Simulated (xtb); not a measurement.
xtb 6.7.1, GFN2-xTB: Mo(NH)(OMe)(NMe2)3 (C[O][Mo](=[NH])([N](C)C)([N](C)C)[N](C)C), 35 atoms. The geometry is a generated start, not checked to be a minimum at this level.

```json
{
 "method": "GFN2-xTB",
 "--acc": "1 (default)",
 "--etemp (K)": "300 (default)",
 "detailed input (--input)": "none: ANC optimiser, Lindh (1995) Hessian, microcycle=20, maxdispl=1.0, hlow=0.01 (default)",
 "basis_functions": "80",
 "valence_electrons": "82"
}
```

Charge 0 and multiplicity 1 are set for this test and not shown to be the ground state.

The structure is relaxed from this start with --opt LEVEL for the levels crude, sloppy, loose, lax, normal, tight, vtight, extreme, once each. Up to the end of the extreme run atoms move by at most 0.28 Å along an axis.

**Question.** What is the loosest level that ends within 5 meV of the extreme run, and how many cycles does it take?

**Answer.** lax: 10 cycles against 35, ending 1.3 meV above.

| level | cycles | energy above the extreme run (meV) | gradient norm (eV/Å) |
|---|---|---|---|
| crude | 1 | 13 | 0.14 |
| sloppy | 1 | 13 | 0.14 |
| loose | 1 | 13 | 0.14 |
| lax | 10 | 1.3 | 0.072 |
| normal | 14 | 0.44 | 0.038 |
| tight | 22 | 0.055 | 0.017 |
| vtight | 30 | under 0.01 | 0.0064 |
| extreme | 35 | — | 0.0022 |
